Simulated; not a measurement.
SnC (R3m), PBE with spin-orbit coupling, rigid bands: Condition of this run: uniaxial stress along [111] of 7.5 GPa (compression positive) (the target of the relaxation). band gap 0.73 eV, N_c = 7.46e17 cm⁻³ and N_v = 1.08e19 cm⁻³ at 300 K, conductivity masses of 0.102 mₑ (electrons) and 0.364 mₑ (holes), both averaged over directions; under this stress holes are much lighter along [111] than across it. Take k_BT = 0.02585 eV.

Problem. A film of it is 5 nm thick. Estimate the confinement energies in an infinite well, taking the direction-averaged masses.

Solution. ħ²π²/(2m t²) = 0.376 eV·nm²/(m/mₑ × t²) gives 147 meV for electrons and 41.3 meV for holes, so the gap would widen to about 0.92 eV. The hole value depends strongly on the film's orientation: the light mass along [111] raises it in a film with that normal. Finite barriers and nonparabolic bands lower this, and with several valleys or bands the heaviest mass along the normal sets the lowest level, not this average.

Problem. Find the intrinsic carrier density and the intrinsic Fermi level.

Solution. n_i = √(N_c N_v) exp(−E_g/2k_BT) = 2.84e18 × exp(−14.12) = 2.1e12 cm⁻³. The level lies (k_BT/2) ln(N_v/N_c) = 35 meV from mid-gap (positive towards the conduction band). Each 0.1 eV added to the gap lowers n_i by a factor of 6.9.

Problem. What thermal injection velocity √(2k_BT/πm) limits a ballistic channel?

Solution. 1.68e7 cm/s for electrons and 8.92e6 cm/s for holes, a ratio of √(m_h/m_e) = 1.89, for dilute carriers with the direction-averaged masses. Holes are faster than this along [111] and slower across it.

Rigid, parabolic bands with the computed gap; masses take one relaxation time for all states. Geometry: cell and atoms relaxed with PBEsol.

Computed structure with no diffraction record at hand here (it may be known, metastable or hypothetical): SnC, zincblende strained along [111] to R3m.
